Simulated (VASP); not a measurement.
**Sn: energy against volume**

Sn (diamond, Fd-3m, 34.932 Å³/atom and stress up to 0.04 GPa in the relaxed cell, cube axes along x, y and z) under an equal strain ε along all three axes. PBEsol in VASP (plane waves, PAW), 480 eV, 8×8×8 Γ-centred mesh, Methfessel-Paxton smearing 0.10 eV; ions are relaxed, or left where forces stay under 0.02 eV/Å, within the symmetry of each cell.

Here V stands for volume and E for E less E0.

```csv
volume (Å³/atom),E less E0 (meV/atom),pressure (GPa)
31.882,?,?
32.878,17.90,2.92
33.384,9.83,2.09
33.895,4.22,1.32
34.411,1.00,0.61
34.932,0.00,-0.04
35.459,1.04,-0.63
35.991,3.97,-1.17
36.528,8.68,-1.66
37.070,15.03,-2.12
```

Fit E of the 9 rows that show it with the third-order Birch-Murnaghan form, a cubic in V^(-2/3). With u = V^(-2/3) - 0.0936, the rows have u = 0.0038383, 0.0028512, 0.0018794, 0.0009225, -0.0000197, -0.0009492, -0.0018645, -0.0027658, -0.0036534. Least squares gives E = -0.002 + 13.2·u + 1170121·u² + 11011380·u³. Residuals (row less fit): -0.010, 0.027, -0.009, -0.015, 0.002, 0.010, 0.000, 0.000, -0.001; standard error 0.016 (degrees of freedom: 5). Its minimum lies at u = -0.0000056, so V0 = (0.0935944)^(-3/2) = 34.92. There d²E/du² = 2340000 and d³E/du³ = 6.607e7, so B0 = (4/9) × 34.92^(-7/3) × 2340000 × 0.160218 = 41.8 GPa (the last factor turns the table's units into GPa).

Q: What does the fit predict for E at V = 31.882, and how far is the calculated value from it?

A: u = 0.0058572, so E = -0.002 + 13.2 × 0.0058572 + 1170121 × 0.0058572² + 11011380 × 0.0058572³ = 42.431 meV/atom. The calculation gives 41.86 meV/atom, 0.571 meV/atom below the prediction (1.4 % of the range of E in the table). The row lies outside the fitted rows, so this is an extrapolation. From the scatter of the fitted rows alone, a prediction at this place has a standard error of 0.075 meV/atom, so the miss is 7.6 times that. This needn't be a failure of the Birch-Murnaghan form: without a gap, levels that cross the Fermi level at single k-points under compression can shift E by a similar amount on an 8×8×8 mesh, and all rows here use that one mesh.

This level leaves no gap over 0.05 eV at strain -3.00, -2.00, -1.50, -1.00, -0.50, 0.00, 0.50, 1.00, 1.50, 2.00 %. Other structures, which can take over under pressure, weren't tried. The same form fitted to the pressure column gives B0' = 5.5. Sn is here grey tin, stable below 13 °C. Rows are the converged runs of the series near zero and its far end; series whose fitted rows scatter by over a few per cent of the range, as at a crossing or softening among them, aren't shown in this form.
